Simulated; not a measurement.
Step 20 of a relaxation of a melt-quenched model of amorphous Si20O32C6H16. It is a model cell: composition and starting density were chosen by hand, and all elements were melted together.

```
C3H8O16Si10
1.0
   10.59730     0.15334     0.28352
    0.15334    10.79964    -0.23284
    0.28352    -0.23284     9.38011
Si O C H
20 32 6 16
Cartesian
  1.73742   7.28045   4.02501
  3.53369   8.93897   5.91760
  5.37956   1.31982   5.37093
  3.84489   1.92965   8.28088
  1.32897   2.27509   2.55502
  5.08031   6.94984   2.27125
  9.72855   8.76992   5.31903
  6.77687   5.81537   6.04877
  2.64227   4.77357   8.58400
  8.36695   1.00010   4.92328
  7.36117   2.83218   0.61992
  3.91205   1.86738   3.61428
  5.75646   9.40893   0.80160
 10.50065   8.55480   8.41605
  8.15451   5.74630   1.15735
  8.48003   3.31519   7.15851
  4.48370   1.58059   1.15455
  8.50724  10.61050   9.26972
  4.80547   7.06088   8.16774
 10.67927   4.86881   8.58064
  7.48054   3.00714   8.42744
  8.32901   1.52670   0.78857
  5.78867   8.11790   8.95585
  3.84581   7.93987   7.17946
  9.72007   7.44384   9.32178
  1.29469   4.16913   9.35783
  8.00729   4.12268   1.42156
 11.00451   8.39477   4.34408
  4.54775   1.48606   6.86520
  8.69474   1.97784   6.26526
  2.27129   9.91330   6.22228
  8.57952   7.63674   4.81655
  1.10290   3.93478   2.92137
  5.69222   5.99067   7.31407
  1.49573   5.30211   7.33402
  1.46079   5.84166   4.85421
  5.33297   8.57312   2.16272
  9.99040   3.63291   7.78299
  3.03504   8.00349   4.65110
  9.99060   9.98737   9.01868
  2.21757   1.81538   3.88193
 10.12444   8.37896   6.84000
  5.40059   6.47300   3.78283
  7.85482   4.57848   6.34754
  1.01934   6.95824   1.49863
  7.32726   9.85766   0.86784
  9.14667  10.27375   5.18568
  8.92834   6.53685   2.58304
  2.35380   1.18886   8.19241
  4.85717  10.74740   0.60552
  5.90388   2.45242   1.22115
  3.65518   3.59183   8.16927
  3.51282   6.25375   9.32995
  7.51507   7.43377   5.76001
  5.85106   5.26114   4.46837
  2.05326   6.81895   2.19931
  9.22433   6.28103  -0.16316
  3.36203   6.34632   1.52122
  1.80942   1.20988   9.00387
  3.45274   5.27969   1.82324
  6.62404   6.30862   1.40297
  7.07494   8.36550   6.12030
  1.36079   8.32729   8.29827
  8.65520   6.98829   3.52624
  2.43910   7.25271  -0.17723
  4.78801   9.62513   5.52389
  4.98190   4.60690   4.65337
  0.77769   4.35125   2.08367
  1.29942   5.05833   4.24958
  9.83805   6.87593   2.31114
  7.75944  10.76779   7.99650
  2.19221  -0.12852   7.08461
  6.51639   4.68564   3.80644
  1.53308   5.53156   6.30157
```

These are PBE, scalar-relativistic without spin-orbit coupling (plane waves to 420 eV, PAW) values and carry that method's errors. Sampling: the zone centre alone; Fermi-Dirac width 0.02 eV; no spin polarisation.

Predict the force on each atom.


```json
[
 {"atom": "Si1", "Fx": "0.05", "Fy": "-0.04", "Fz": "0.06"},
 {"atom": "Si2", "Fx": "-0.01", "Fy": "0.05", "Fz": "-0.06"},
 {"atom": "Si3", "Fx": "-0.06", "Fy": "0.02", "Fz": "0.14"},
 {"atom": "Si4", "Fx": "-0.01", "Fy": "0.00", "Fz": "0.05"},
 {"atom": "Si5", "Fx": "0.02", "Fy": "-0.03", "Fz": "0.18"},
 {"atom": "Si6", "Fx": "-0.04", "Fy": "0.02", "Fz": "0.04"},
 {"atom": "Si7", "Fx": "0.05", "Fy": "-0.06", "Fz": "0.04"},
 {"atom": "Si8", "Fx": "0.00", "Fy": "0.05", "Fz": "0.03"},
 {"atom": "Si9", "Fx": "0.00", "Fy": "-0.02", "Fz": "-0.02"},
 {"atom": "Si10", "Fx": "0.09", "Fy": "0.03", "Fz": "0.01"},
 {"atom": "Si11", "Fx": "-0.07", "Fy": "-0.03", "Fz": "0.00"},
 {"atom": "Si12", "Fx": "0.01", "Fy": "-0.14", "Fz": "-0.17"},
 {"atom": "Si13", "Fx": "-0.03", "Fy": "0.02", "Fz": "-0.01"},
 {"atom": "Si14", "Fx": "-0.01", "Fy": "-0.01", "Fz": "-0.02"},
 {"atom": "Si15", "Fx": "0.10", "Fy": "0.00", "Fz": "-0.02"},
 {"atom": "Si16", "Fx": "0.02", "Fy": "0.03", "Fz": "0.03"},
 {"atom": "Si17", "Fx": "-0.15", "Fy": "0.12", "Fz": "0.00"},
 {"atom": "Si18", "Fx": "-0.01", "Fy": "0.02", "Fz": "-0.04"},
 {"atom": "Si19", "Fx": "-0.05", "Fy": "0.06", "Fz": "0.00"},
 {"atom": "Si20", "Fx": "0.05", "Fy": "-0.08", "Fz": "-0.04"},
 {"atom": "O21", "Fx": "-0.01", "Fy": "-0.03", "Fz": "-0.03"},
 {"atom": "O22", "Fx": "0.00", "Fy": "-0.02", "Fz": "0.00"},
 {"atom": "O23", "Fx": "0.02", "Fy": "-0.01", "Fz": "0.01"},
 {"atom": "O24", "Fx": "0.01", "Fy": "-0.13", "Fz": "-0.02"},
 {"atom": "O25", "Fx": "0.00", "Fy": "-0.04", "Fz": "0.00"},
 {"atom": "O26", "Fx": "0.08", "Fy": "0.05", "Fz": "0.00"},
 {"atom": "O27", "Fx": "0.01", "Fy": "0.03", "Fz": "0.01"},
 {"atom": "O28", "Fx": "-0.04", "Fy": "0.01", "Fz": "-0.02"},
 {"atom": "O29", "Fx": "0.02", "Fy": "-0.05", "Fz": "-0.03"},
 {"atom": "O30", "Fx": "-0.02", "Fy": "-0.06", "Fz": "-0.05"},
 {"atom": "O31", "Fx": "0.04", "Fy": "0.01", "Fz": "0.01"},
 {"atom": "O32", "Fx": "-0.06", "Fy": "0.02", "Fz": "0.07"},
 {"atom": "O33", "Fx": "-0.17", "Fy": "0.05", "Fz": "-0.54"},
 {"atom": "O34", "Fx": "0.03", "Fy": "0.01", "Fz": "0.02"},
 {"atom": "O35", "Fx": "-0.09", "Fy": "0.01", "Fz": "-0.05"},
 {"atom": "O36", "Fx": "-0.01", "Fy": "0.01", "Fz": "-0.01"},
 {"atom": "O37", "Fx": "0.04", "Fy": "-0.01", "Fz": "-0.03"},
 {"atom": "O38", "Fx": "-0.02", "Fy": "0.03", "Fz": "-0.02"},
 {"atom": "O39", "Fx": "-0.05", "Fy": "0.03", "Fz": "0.04"},
 {"atom": "O40", "Fx": "-0.03", "Fy": "0.02", "Fz": "0.01"},
 {"atom": "O41", "Fx": "0.14", "Fy": "-0.07", "Fz": "-0.02"},
 {"atom": "O42", "Fx": "0.08", "Fy": "0.02", "Fz": "-0.02"},
 {"atom": "O43", "Fx": "0.02", "Fy": "-0.06", "Fz": "0.08"},
 {"atom": "O44", "Fx": "-0.04", "Fy": "-0.08", "Fz": "-0.03"},
 {"atom": "O45", "Fx": "0.13", "Fy": "0.05", "Fz": "0.01"},
 {"atom": "O46", "Fx": "0.03", "Fy": "-0.01", "Fz": "0.01"},
 {"atom": "O47", "Fx": "-0.01", "Fy": "0.05", "Fz": "0.00"},
 {"atom": "O48", "Fx": "-0.02", "Fy": "0.00", "Fz": "-0.04"},
 {"atom": "O49", "Fx": "-0.08", "Fy": "0.02", "Fz": "0.06"},
 {"atom": "O50", "Fx": "0.03", "Fy": "0.01", "Fz": "0.07"},
 {"atom": "O51", "Fx": "0.07", "Fy": "0.03", "Fz": "0.05"},
 {"atom": "O52", "Fx": "-0.06", "Fy": "0.06", "Fz": "0.00"},
 {"atom": "C53", "Fx": "-0.09", "Fy": "-0.01", "Fz": "-0.01"},
 {"atom": "C54", "Fx": "0.03", "Fy": "-0.04", "Fz": "-0.02"},
 {"atom": "C55", "Fx": "-0.04", "Fy": "0.09", "Fz": "-0.08"},
 {"atom": "C56", "Fx": "-0.12", "Fy": "0.03", "Fz": "-0.02"},
 {"atom": "C57", "Fx": "0.01", "Fy": "0.10", "Fz": "0.05"},
 {"atom": "C58", "Fx": "0.04", "Fy": "0.01", "Fz": "-0.08"},
 {"atom": "H59", "Fx": "0.04", "Fy": "0.00", "Fz": "-0.03"},
 {"atom": "H60", "Fx": "0.01", "Fy": "0.00", "Fz": "0.00"},
 {"atom": "H61", "Fx": "-0.05", "Fy": "-0.03", "Fz": "0.02"},
 {"atom": "H62", "Fx": "0.02", "Fy": "0.02", "Fz": "-0.02"},
 {"atom": "H63", "Fx": "0.03", "Fy": "-0.01", "Fz": "0.01"},
 {"atom": "H64", "Fx": "0.00", "Fy": "0.00", "Fz": "-0.01"},
 {"atom": "H65", "Fx": "0.02", "Fy": "0.00", "Fz": "0.03"},
 {"atom": "H66", "Fx": "-0.02", "Fy": "-0.01", "Fz": "-0.03"},
 {"atom": "H67", "Fx": "0.03", "Fy": "0.00", "Fz": "0.03"},
 {"atom": "H68", "Fx": "0.07", "Fy": "-0.06", "Fz": "0.35"},
 {"atom": "H69", "Fx": "0.02", "Fy": "0.01", "Fz": "0.02"},
 {"atom": "H70", "Fx": "-0.02", "Fy": "-0.03", "Fz": "0.01"},
 {"atom": "H71", "Fx": "0.03", "Fy": "-0.02", "Fz": "0.03"},
 {"atom": "H72", "Fx": "0.00", "Fy": "0.00", "Fz": "-0.02"},
 {"atom": "H73", "Fx": "-0.01", "Fy": "0.01", "Fz": "-0.04"},
 {"atom": "H74", "Fx": "-0.02", "Fy": "-0.01", "Fz": "0.08"}
]
```
(forces in eV/Å)
